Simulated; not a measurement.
Consider this model of amorphous La$_{24}$Al$_{24}$O$_{72}$. The frame is taken from the quench, at a set temperature of 300 K (mean kinetic temperature of the stretch 313 K), run with the CHGNet potential and a short-range wall. O atoms were pushed apart under 1.9 Å during the dynamics, to hinder bonds among them. The volume is set by the preparation, not predicted. It is a model cell: composition and starting density were chosen by hand, and all elements were melted together. The stretch lasted under a few ps.

```
AlLaO3
1.0
   11.44553     0.00000     0.00000
    0.00000    11.44553     0.00000
    0.00000     0.00000    11.44553
La Al O
24 24 72
Direct
  0.38391   0.03003   0.35127
  0.08874   0.31002   0.05397
  0.66273   0.62945   0.75650
  0.00368   0.09120   0.35531
  0.58034   0.15384   0.58967
  0.87013   0.28320   0.58897
  0.08687   0.50187   0.47766
  0.36448   0.68836   0.22830
  0.55430   0.29239   0.07412
  0.19186   0.68461   0.72925
  0.59440   0.75765   0.43184
  0.94697   0.52326   0.79074
  0.33095   0.50609   0.97075
  0.68536   0.02564   0.28016
  0.90405   0.78243   0.28170
  0.40045   0.50394   0.56905
  0.35135   0.06924   0.77480
  0.48672   0.94776   0.06444
  0.34331   0.35562   0.28219
  0.63014   0.66760   0.04712
  0.82638   0.96352   0.57274
  0.16709   0.80793   0.42288
  0.20216   0.21802   0.52994
  0.07153   0.02082   0.89344
  0.38493   0.33941   0.77705
  0.85678   0.24816   0.88124
  0.80329   0.46339   0.05441
  0.90307   0.68071   0.55152
  0.64726   0.37544   0.83360
  0.14694   0.72386   0.00029
  0.42817   0.75129   0.88517
  0.29836   0.15033   0.08584
  0.16743   0.94777   0.15417
  0.70848   0.08314   0.86360
  0.68035   0.27140   0.36014
  0.09739   0.98124   0.61301
  0.37369   0.87841   0.59915
  0.56236   0.51735   0.27735
  0.59484   0.91470   0.76254
  0.91552   0.71727   0.99066
  0.80779   0.51472   0.32042
  0.12819   0.32401   0.79056
  0.82232   0.94739   0.03826
  0.68029   0.48119   0.55294
  0.97916   0.34614   0.29407
  0.08858   0.57749   0.18810
  0.86463   0.83201   0.78874
  0.84180   0.18125   0.10876
  0.21964   0.85857   0.63747
  0.07064   0.90874   0.26918
  0.67615   0.47657   0.95154
  0.77763   0.14855   0.71377
  0.03291   0.30020   0.42670
  0.82725   0.36704   0.35355
  0.97486   0.81270   0.48740
  0.80082   0.14244   0.41726
  0.67459   0.00608   0.01431
  0.99647   0.91193   0.72447
  0.55670   0.06096   0.81492
  0.66966   0.32674   0.52034
  0.61812   0.93205   0.61256
  0.75557   0.94349   0.79507
  0.43848   0.75020   0.04882
  0.26099   0.25818   0.82717
  0.69051   0.23656   0.91317
  0.60690   0.44125   0.70110
  0.26935   0.38890   0.46896
  0.30834   0.48313   0.75400
  0.42858   0.53445   0.35794
  0.29798   0.88911   0.22287
  0.67053   0.53622   0.39849
  0.75809   0.87021   0.39259
  0.86789   0.10552   0.96089
  0.72683   0.50819   0.17793
  0.16543   0.87063   0.02253
  0.16574   0.07789   0.71294
  0.33288   0.05437   0.97198
  0.86893   0.62697   0.41088
  0.86045   0.32385   0.02529
  0.43032   0.83749   0.73953
  0.17378   0.01721   0.47413
  0.90976   0.55901   0.99734
  0.20963   0.61099   0.09869
  0.80272   0.79345   0.09468
  0.81932   0.69546   0.85471
  0.00943   0.23422   0.84284
  0.27727   0.70236   0.90480
  0.81825   0.36822   0.78980
  0.38404   0.03542   0.57113
  0.56779   0.35809   0.28663
  0.02943   0.62269   0.62993
  0.53630   0.90419   0.26471
  0.12594   0.44441   0.90255
  0.24529   0.62307   0.54507
  0.96472   0.22498   0.19631
  0.14994   0.63489   0.31959
  0.71231   0.20638   0.18228
  0.81658   0.52741   0.60760
  0.13160   0.40731   0.21770
  0.15843   0.09496   0.11043
  0.40860   0.25858   0.65246
  0.39689   0.81682   0.46077
  0.04627   0.70244   0.88233
  0.25562   0.18743   0.33157
  0.49106   0.33908   0.88279
  0.57999   0.82093   0.89377
  0.98963   0.08369   0.55893
  0.46779   0.48445   0.13085
  0.57473   0.67223   0.23991
  0.02034   0.71009   0.11411
  0.57288   0.14583   0.40292
  0.81271   0.76720   0.64829
  0.57451   0.62722   0.58148
  0.95291   0.50182   0.25481
  0.42892   0.13377   0.17130
  0.86448   0.01456   0.16779
  0.49028   0.61060   0.86666
  0.29474   0.29831   0.07279
  0.92324   0.88077   0.94088
  0.07651   0.35597   0.65506
```

The numbers are results of PBE, scalar-relativistic without spin-orbit coupling (plane waves to 420 eV, PAW), not measurements. Sampling: the zone centre alone; Fermi-Dirac width 0.02 eV; no spin polarisation.

Q: What static pressure (without the ions' kinetic part) does the frame have on this sampling and cutoff?

A: 9.59 GPa

Q: What forces act on the atoms?

A: 
| atom | Fx | Fy | Fz |
|---|---|---|---|
| La1 | -0.16 | -0.41 | 1.02 |
| La2 | 0.43 | 0.20 | -0.75 |
| La3 | -1.46 | 1.18 | 0.24 |
| La4 | 0.33 | -0.83 | -0.88 |
| La5 | -0.64 | -0.30 | 2.13 |
| La6 | 0.57 | -0.94 | -0.06 |
| La7 | 1.96 | 0.33 | -0.55 |
| La8 | -0.07 | 0.51 | 0.46 |
| La9 | 0.03 | 0.16 | 0.94 |
| La10 | 0.09 | -0.15 | -0.57 |
| La11 | 0.18 | 0.15 | -0.18 |
| La12 | 0.36 | 0.05 | 1.35 |
| La13 | 0.84 | -0.56 | -0.88 |
| La14 | 0.77 | -0.48 | -0.38 |
| La15 | 0.19 | 0.32 | -1.00 |
| La16 | 0.12 | 0.41 | -0.54 |
| La17 | 0.28 | 1.02 | 0.11 |
| La18 | 0.08 | 0.21 | -0.21 |
| La19 | -0.40 | 0.25 | -0.42 |
| La20 | -0.01 | -0.22 | 0.09 |
| La21 | -0.84 | -0.16 | 0.46 |
| La22 | 1.58 | -0.24 | 0.72 |
| La23 | 0.74 | -0.81 | 1.38 |
| La24 | -0.69 | -0.36 | -0.49 |
| Al25 | -1.50 | 0.74 | -0.32 |
| Al26 | -0.14 | 0.43 | -0.58 |
| Al27 | 0.29 | 0.35 | -1.40 |
| Al28 | -0.98 | 0.66 | 0.98 |
| Al29 | 0.49 | -1.16 | 0.71 |
| Al30 | 0.17 | -0.44 | 0.25 |
| Al31 | 0.87 | -0.72 | -0.33 |
| Al32 | 1.34 | -0.76 | 0.09 |
| Al33 | 0.50 | -1.85 | 0.32 |
| Al34 | -0.46 | -0.14 | 0.05 |
| Al35 | 1.01 | 0.86 | 0.09 |
| Al36 | 0.59 | -0.49 | 1.20 |
| Al37 | -0.31 | 0.57 | -0.65 |
| Al38 | 0.88 | -1.11 | -0.32 |
| Al39 | -0.10 | -0.42 | 0.91 |
| Al40 | 0.19 | 0.21 | 0.01 |
| Al41 | -0.69 | -0.16 | -0.20 |
| Al42 | 0.50 | 0.16 | 1.51 |
| Al43 | -1.08 | -0.69 | -0.55 |
| Al44 | -1.19 | 0.43 | -0.89 |
| Al45 | -1.07 | 1.78 | -1.31 |
| Al46 | -1.17 | -0.84 | 1.20 |
| Al47 | 1.29 | 0.52 | 0.40 |
| Al48 | 0.45 | -0.79 | 0.14 |
| O49 | -0.20 | 0.85 | -0.72 |
| O50 | -0.51 | 0.60 | -0.20 |
| O51 | 0.73 | -0.04 | 0.42 |
| O52 | -0.30 | 0.28 | 0.22 |
| O53 | 0.23 | -0.54 | 0.42 |
| O54 | -0.62 | -1.69 | 0.42 |
| O55 | 0.56 | 0.46 | -0.10 |
| O56 | -0.05 | -0.05 | 0.48 |
| O57 | 0.69 | 0.17 | 0.30 |
| O58 | -0.44 | -0.09 | -0.16 |
| O59 | 0.14 | -0.56 | -0.58 |
| O60 | 0.39 | 0.16 | -0.82 |
| O61 | -0.55 | -0.18 | -1.18 |
| O62 | -0.52 | -0.45 | 0.04 |
| O63 | -0.19 | 0.22 | 0.09 |
| O64 | 0.01 | -0.03 | 0.25 |
| O65 | -0.07 | -0.27 | -0.63 |
| O66 | -0.13 | -0.45 | -0.48 |
| O67 | -0.38 | 0.55 | -0.14 |
| O68 | 1.03 | -1.19 | -0.09 |
| O69 | -0.39 | 0.67 | 0.38 |
| O70 | -0.67 | 0.70 | 0.00 |
| O71 | -0.42 | -0.15 | 0.54 |
| O72 | 0.23 | 0.46 | -0.11 |
| O73 | -0.05 | 0.21 | 0.27 |
| O74 | 0.23 | 0.44 | 0.48 |
| O75 | -0.30 | 1.72 | -0.17 |
| O76 | -0.55 | 0.02 | 0.60 |
| O77 | 0.25 | -0.47 | -0.29 |
| O78 | 0.73 | 0.48 | 0.07 |
| O79 | 0.75 | -0.53 | 0.54 |
| O80 | -0.07 | 0.33 | 0.31 |
| O81 | -0.53 | -1.20 | -0.81 |
| O82 | -1.04 | -1.32 | 0.91 |
| O83 | 0.67 | -0.15 | -0.57 |
| O84 | -0.83 | -0.59 | -0.20 |
| O85 | 0.62 | 0.70 | 1.27 |
| O86 | 0.50 | -0.03 | 0.87 |
| O87 | 0.52 | 0.59 | 0.04 |
| O88 | -0.47 | 0.39 | -0.37 |
| O89 | 0.95 | -0.54 | 0.25 |
| O90 | 0.18 | -0.91 | 0.12 |
| O91 | -1.55 | 0.00 | -0.62 |
| O92 | -0.58 | 0.12 | -0.29 |
| O93 | -0.73 | -0.67 | -0.87 |
| O94 | -0.06 | -0.13 | -0.20 |
| O95 | 0.01 | 0.43 | 0.78 |
| O96 | -0.41 | 0.17 | -0.03 |
| O97 | -0.67 | 0.76 | 0.73 |
| O98 | 0.52 | 0.07 | 0.26 |
| O99 | -0.10 | 0.45 | 0.33 |
| O100 | -1.08 | 0.18 | 0.11 |
| O101 | 0.42 | 0.05 | -0.70 |
| O102 | -0.25 | 0.05 | -0.07 |
| O103 | 0.07 | -0.38 | 0.18 |
| O104 | -0.21 | -0.41 | 0.34 |
| O105 | 0.39 | 0.35 | 0.10 |
| O106 | -0.48 | 0.07 | -0.63 |
| O107 | -0.68 | 0.88 | -0.09 |
| O108 | -0.03 | 0.58 | -0.21 |
| O109 | -0.21 | -0.01 | -0.04 |
| O110 | 0.33 | -0.47 | 0.32 |
| O111 | -0.66 | 0.25 | -1.67 |
| O112 | 0.17 | -0.36 | -0.22 |
| O113 | 0.22 | -0.74 | -0.30 |
| O114 | 0.62 | 0.65 | -1.01 |
| O115 | 0.60 | 0.02 | -0.47 |
| O116 | 0.51 | 0.99 | 0.82 |
| O117 | -0.08 | 0.02 | 0.23 |
| O118 | 0.26 | 1.19 | -0.23 |
| O119 | 0.13 | -0.17 | -0.36 |
| O120 | -0.69 | 1.01 | -1.18 |
(forces in eV/Å)
